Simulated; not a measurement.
Base system: PbSe in the rock salt structure (space group Fm-3m, No. 225).

```yaml
crystal:
  lattice:
    - [0.00000, 3.10883, 3.10883]
    - [3.10883, 0.00000, 3.10883]
    - [3.10883, 3.10883, 0.00000]
  atoms:
    - { symbol: Se, position: [0.00000, 0.00000, 0.00000] }
    - { symbol: Pb, position: [0.50000, 0.50000, 0.50000] }
```

Cartesian axes are those of the cell as printed.

Calculations: PBE, spin-orbit coupling left out, earlier PAW set.

Before the change:

The valley order comes out as L along ⟨111⟩ 0.44 eV; a point along ⟨110⟩, about 0.6 Å⁻¹ from Γ 1.23 eV and the shortest interatomic distance is 3.109 Å.

It is then changed as follows: biaxial strain +0.67 %, plane normal [111], relaxed out of plane (Cartesian); in-plane vectors clamped, the third vector and the atoms free.

Predict the new valley order and shortest interatomic distance.

The valley order (the lowest conduction-band minima on the path, energy above the VBM, named in the base's zone) becomes L along [111] 0.38 eV; L along [1-11] 0.46 eV; a point along [01-1], about 0.6 Å⁻¹ from Γ 1.26 eV (base: L along ⟨111⟩ 0.44 eV; a point along ⟨110⟩, about 0.6 Å⁻¹ from Γ 1.23 eV); the shortest interatomic distance grows by 0.007 Å (3.109 Å → 3.116 Å).

With Pb present, leaving out spin-orbit coupling can change the band edges. The levels and masses belong to the bands next to the band gap. Whether these cells are dynamically stable was not tested.
